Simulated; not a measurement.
Slab thickness and the (0001) surface of MgB2: the same face, mesh and vacuum, all atoms relaxed in the 1x1 cell under the symmetry of the ideal cut; the real face may buckle or reconstruct. Each slab is stoichiometric, with a Mg-terminated top face and a B-terminated bottom face (dipole correction on); γ is the mean of the two faces.

Host crystal: MgB2, a metal or without a clear band gap (PBE).

Level of theory: PBE (plane waves to 420 eV, PAW).

```
atoms  thickness (Å)  γ (J/m²)  work function, top face (eV)                    rough cost
-----  -------------  --------  ----------------------------  ----------------------------
6                5.2       [?]                           [?]  very roughly 30 core-seconds
9                8.7      1.95                          4.18       roughly 50 core-seconds
12              12.3      1.97                          4.18        roughly 4 core-minutes
15              15.8      1.95                          4.18      roughly 110 core-seconds
18              19.3      1.97                          4.18      roughly 2.4 core-minutes
```

The costs were timed on shared cores, and their uneven rise with thickness is timing noise.

Some entries are withheld; supply them.


- 6, γ (J/m²): 2.03
- 6, work function, top face (eV): 4.20

From which thickness on does the surface energy stay within 0.03 J/m² of the thickest slab's?

from 9 atoms on.
